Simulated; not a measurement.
**Parameter sweep on a sheet of CdI2 (3 atoms in the cell)**

```
CELL_PARAMETERS angstrom
      4.24000     0.00000     0.00000
     -2.12000     3.67195     0.00000
      0.00000     0.00000    17.44736
ATOMIC_POSITIONS crystal
  Cd 0.00021 0.98071 0.49743
  I  0.29658 0.64409 0.60294
  I  0.70321 0.37520 0.39962
```

Base run A: the program with PBE, self-consistent single point.

Its settings: basis.ecutwfc = 420 eV; kpoints.mp_grid.grid = 9 9 1; hamiltonian.xc = pbe; hamiltonian.pseudopotentials = {kind: paw} (the program's default PAW files); scf.occupations.method = gaussian; scf.occupations.width = 0.136 eV.

The starting cell was generated: these elements placed on a structure prototype, without a prior relaxation; it need not be a known phase or ordering of this composition. Its atoms were displaced at random. Spin-orbit coupling is off.

ΔF is the free energy per atom less that of run A. A dash stands where there is no value to compare (another energy zero or no entropy term, no result, no spin, no clean gap, or a mesh too coarse for one). Total energies depend on the potentials, the functional and any Hubbard or dispersion term, so they are compared only between runs that share all of them.

Run A gave: largest force (eV/Å) 0.639; gap on the mesh (eV) 2.317; k-points 41.

Runs:
- B: kpoints.mp_grid.grid: 9 9 1 → 6 6 1; hamiltonian.xc: pbe → hse06 [HSE06]
- C: kpoints.mp_grid.grid: 9 9 1 → 6 6 1
- D: kpoints.mp_grid.grid: 9 9 1 → 7 7 1; hamiltonian.xc: pbe → hse06 [HSE06]
- E: kpoints.mp_grid.grid: 9 9 1 → 7 7 1
- F: kpoints.mp_grid.grid: 9 9 1 → 6 6 1; hamiltonian.xc: pbe → pbe0 [PBE0]
- G: basis.ecutwfc: 420 eV → 295 eV; kpoints.mp_grid.grid: 9 9 1 → 7 7 1; hamiltonian.xc: pbe → hse06 [HSE06]

Problem. What does run B change against A?

Solution. The largest force hardly changes (0.639 to 0.638 eV/Å) and the gap on the mesh goes from 2.317 to 3.206 eV.

Problem. What does run E change against A?

Solution. The free energy is nearly the same (within 1 meV/atom), the largest force stays at 0.639 eV/Å and the gap on the mesh goes from 2.317 to 2.352 eV.

Problem. What does run F change against A?

Solution. The largest force hardly changes (0.639 to 0.638 eV/Å) and the gap on the mesh goes from 2.317 to 3.903 eV.

| run | ΔF (meV/atom) | largest force (eV/Å) | gap on the mesh (eV) | k-points |
|---|---|---|---|---|
| A | 0.00 | 0.639 | 2.317 | 41 |
| B | – | 0.638 | 3.206 | 20 |
| C | 0.42 | 0.639 | 2.260 | 20 |
| D | – | 0.638 | 3.303 | 25 |
| E | 0.09 | 0.639 | 2.352 | 25 |
| F | – | 0.638 | 3.903 | 20 |
| G | – | 0.649 | 3.306 | 25 |

Keys are those of the program.
